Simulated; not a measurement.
# SrTiO3, response to strain

Start from SrTiO3 in the cubic perovskite structure (space group Pm-3m, No. 221; a = 3.936 Å). Axes: x, y, z lie along the cube axes.

Strains are applied to the cell and any free atomic positions relax; under biaxial strain the out-of-plane vector relaxes too; under stress the whole cell relaxes.

Calculations: PBE, spin-orbit coupling left out, earlier PAW set.

| case | band gap | volume per atom | gap character |
|---|---|---|---|
| base | 1.85 eV | 12.20 Å³ | indirect, R → Γ |
| biaxial strain +0.75 %, plane normal [001], relaxed out of plane | 1.80 eV | 12.33 Å³ | indirect, A → Γ |
| biaxial strain +2.56 %, plane normal [001], relaxed out of plane | 1.72 eV | 12.64 Å³ | indirect, A → Γ |
| isotropic strain −5.78 % | 2.16 eV | 10.20 Å³ | indirect, R → Γ |
| uniaxial strain ε_yy = +3.01 % | 1.73 eV | 12.57 Å³ | indirect, A → Γ |
| uniaxial strain ε_zz = +1.08 % | 1.80 eV | 12.33 Å³ | indirect, A → Γ |
| uniaxial stress, 8 GPa compression along x | 1.82 eV | 12.04 Å³ | indirect, A → Γ |

Stability under load was not tested beyond the relaxation. All final runs are without spin polarisation. Many cubic perovskites are stable only at high temperature; tilts and polar distortions were not tested. Labels are those of the standard path for the cell's own space group.
